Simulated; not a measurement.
The parent structure is LiF in the rock salt structure (space group Fm-3m, No. 225; a = 4.008 Å). Axes: x, y, z lie along the cube axes.

Method: PBEsol, without spin-orbit coupling.

Strains are applied to the cell and any free atomic positions relax.

One change was made to it. Results:

| quantity | base | after |
|---|---|---|
| band gap | 9.05 eV | 8.84 eV |
| energy relative to the base (free energy F) | 0 meV/atom | +1.2 meV/atom |
| electron mass | 0.88 mₑ (at Γ) | 0.87 mₑ (at Γ) |

Question: Which change produced these results?
A. uniaxial strain ε_zz = +2.00 %
B. uniaxial strain ε_zz = +0.50 %
C. uniaxial strain ε_zz = −2.00 %
D. uniaxial strain ε_zz = −0.50 %

Answer: A, uniaxial strain ε_zz = +2.00 %. For comparison, the band gap in the other runs: uniaxial strain ε_zz = +0.50 % gives 9.00 eV; uniaxial strain ε_zz = −2.00 % gives 9.21 eV; uniaxial strain ε_zz = −0.50 % gives 9.09 eV.

Masses are band curvatures over ±0.01 Å⁻¹ around the edge. No phonon test of stability was made.
